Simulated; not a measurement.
TeO₂ (P4₁2₁2, No. 92) was calculated with PBE0 (PAW).

Settings: plane-wave cutoff 500 eV, 4×4×4 k mesh, gaussian smearing 0.02 eV, scalar-relativistic PAW data made under PBE.

Cell (relaxed with r²SCAN):

```
O2Te
1.0
    4.84494     0.00000     0.00000
    0.00000     4.84494     0.00000
    0.00000     0.00000     7.70254
Te O
4 8
Direct
  0.97009   0.97009   0.50000
  0.52991   0.47009   0.75000
  0.02991   0.02991   0.00000
  0.47009   0.52991   0.25000
  0.73804   0.86110   0.31596
  0.63890   0.23804   0.56596
  0.26196   0.13890   0.81596
  0.36110   0.76196   0.06596
  0.23804   0.63890   0.43404
  0.13890   0.26196   0.18404
  0.76196   0.36110   0.93404
  0.86110   0.73804   0.68404
```

Question: Predict the band gap.

Answer: 
* **band gap**: 4.90 eV (on the SCF k mesh)

Note: cell and atoms aren't relaxed at this level (largest force component 0.33 eV/Å, pressure -1.7 GPa).

Spin–orbit coupling is not included.

It cost about 11 core-minutes (a rough figure) of CPU time.
